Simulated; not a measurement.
## CuGaSe2: transverse stress against strain

CuGaSe2 (chalcopyrite, I-42d, 22.644 Å³/atom and stress up to 0.01 GPa in the relaxed cell, c along z) under a strain ε along a (axis x), the other axes held. PBE in a plane-wave DFT program (PAW, default set), 420 eV, 8×8×8 Γ-centred mesh, Fermi-Dirac smearing 0.05 eV; ions are relaxed, or left where forces stay under 0.02 eV/Å, within the symmetry of each cell. Stress is positive for a compressed cell.

Here s stands for strain and y for stress zz.

| strain (%) | stress zz (GPa) |
|---|---|
| -3.00 | ? |
| -1.50 | 0.76 |
| -0.75 | 0.37 |
| 0.00 | 0.00 |
| 0.75 | -0.35 |
| 1.50 | -0.68 |

Fit y of the 5 rows that show it with a straight line. Means: s 0, y 0.020. About the means, the sum of products is -2.7000 and the sum of squares of s is 5.6250; the slope is their ratio. Least squares gives y = 0.020 - 0.4800·s. Residuals (row less fit): 0.020, -0.010, -0.020, -0.010, 0.020; standard error 0.022 (degrees of freedom: 3). The slope gives the elastic constant C13 = 48.0 ± 0.9 GPa (± standard error of the fit, which holds the terms cut off).

Predict the withheld y at s = -3.00 from the fit, and compare with the calculation.

y = 0.020 - 0.4800 × (-3.00) = 1.460 GPa. The calculation gives 1.60 GPa, 0.140 GPa above the prediction (6.1 % of the range of y in the table). The row lies outside the fitted rows, so this is an extrapolation. From the scatter of the fitted rows alone, a prediction at this place has a standard error of 0.036 GPa, so the miss is 3.9 times that.

A polynomial of degree 2 through the 8 other runs of the series gives 1.60 there, so most of the miss is curvature that the fit leaves out. This level leaves no gap over 0.05 eV at strain -0.75, 0.00, 0.75 %. Rows are the converged runs of the series near zero and its far end; series whose fitted rows scatter by over a few per cent of the range, as at a crossing or softening among them, aren't shown in this form, nor equations of state whose B0' disagrees with the runs' pressures. Most that stay on the fit to the last digits aren't either.
